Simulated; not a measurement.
## CdO: Li interstitial (started 1.86 Å from the nearest host atom), off-centre start

Take an 8-atom supercell of CdO in the rock salt structure (space group Fm-3m, No. 225; a = 4.768 Å) at its relaxed geometry as the base.

Now apply this change: one Li atom is added in an open site, starting 1.86 Å from the nearest host atom, atoms relaxed at fixed cell.

Method: DFT with PBE, PAW potentials and a 420 eV plane-wave cutoff, no SOC, earlier PAW set. k-mesh 5×5×5 (Γ-centred); smearing 0.05 eV (Fermi–Dirac).

The pressure goes from zero to 12.4 GPa and the largest displacement of a host atom from its site in the perfect cell is 0.24 Å, once the rigid shift of the whole host along the first axis is taken out. The final site of the added atom is 4 O at 1.88 Å (tetrahedral).

Final structure:

```
CELL_PARAMETERS angstrom
     -4.76834     0.00000     0.00000
      0.00000     0.00000     4.76834
      0.00000     4.76834     0.00000
ATOMIC_POSITIONS crystal
  O  0.01357 0.02276 0.02276
  O  0.46788 0.02270 0.47730
  O  0.46788 0.47730 0.02270
  O  0.01357 0.47724 0.47724
  Cd 0.52039 0.52947 0.52947
  Cd 0.96113 0.52951 0.97049
  Cd 0.96113 0.97049 0.52951
  Cd 0.52039 0.97053 0.97053
  Li 0.24071 0.25000 0.25000
```

The cell is small, so the values are those of an ordered compound at a high defect concentration; dilute-limit values will differ. A case with no gap was solved on a k-mesh chosen for an insulator, which is coarse for it. The Li atom started off the centre of the tetrahedral site (cell symmetry Cmm2) and relaxed to the centre (P-43m). Distortions that break the starting symmetry were not tried, so it may still sit on a saddle. The final runs are not spin-polarised. The defect cell is not spin-polarised.
